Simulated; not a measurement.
Start from CoSi (space group P2_13, No. 198; a = 4.431 Å; non-magnetic). Axes: x, y, z lie along the cube axes.

Computed with DFT with PBE, PAW potentials and a 420 eV plane-wave cutoff, no SOC.

Base values:

- Pressure: 0.0 GPa
- Shortest interatomic distance: 4.377 bohr
- Band gap: zero

Perturbation: the symmetric strain tensor [-0.0186 0.0088 -0.0071; 0.0088 0.0012 -0.0012; -0.0071 -0.0012 -0.0001]; the atoms relax in the strained cell.

Q: How does this affect the energy relative to the base, pressure, shortest interatomic distance and band gap?

A: The energy goes up by 6.7 meV/atom; the pressure (mean of the normal stresses, compression positive) goes from zero to 4.2 GPa; the shortest interatomic distance falls by 0.056 bohr, from 4.377 bohr to 4.321 bohr; the band gap is still zero.

Stability against distortions was not tested. Starting moments died away, wholly or in part, for the base; another magnetic solution may exist. The final runs are not spin-polarised. A zero or small gap of CoSi can be the functional's error rather than a property of the material.
